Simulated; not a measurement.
PbI2 (R-3m), r2SCAN+D4 with spin-orbit coupling, rigid bands run with an electronic-structure code: N_c = 1.81e19 cm⁻³ at 300 K and an electron conductivity mass of 8.01 mₑ along z (a = (2.30, 1.33, 7.17) Å; b = (-2.30, 1.33, 7.17) Å; c = (0.00, -2.65, 7.17) Å).

Q: For 1e16 electrons per cm³ at 300 K, place the Fermi level, estimate the Seebeck coefficient of a parabolic band with constant τ, and give mobility and conductivity for τ = 5 fs.

A: The level lies k_BT ln(N_c/n) = 0.194 eV below the conduction-band minimum. S ≈ −(k_B/e)[ln(N_c/n) + 5/2] = -862 μV/K, against -841 μV/K from the full bands (mean over directions). μ = eτ/m = 1.10 cm²/(V·s) and σ = neμ = 0.00176 S/cm. τ is assumed, not computed.

Band transport and this doping are assumed; polarons and phonon drag are left out. Geometry: cell and atoms relaxed with r2SCAN+D4.

Formula and space group known from diffraction (Crystallography Open Database), not checked to be the room-temperature form: PbI2 (R-3m).
